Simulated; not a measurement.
Start from MgO in the rock salt structure (space group Fm-3m, No. 225; a = 4.254 Å).

All numbers come from PBE (PAW, no spin-orbit coupling).

Base values:

- Band gap: 4.46 eV

It is then changed as follows: a negative pressure, −2 GPa.

Problem. Predict the new band gap.

Solution. The band gap drops by 0.13 eV to 4.33 eV.

Load acts through the strain it causes; cell and atoms are relaxed under it. Whether these cells are dynamically stable was not tested.
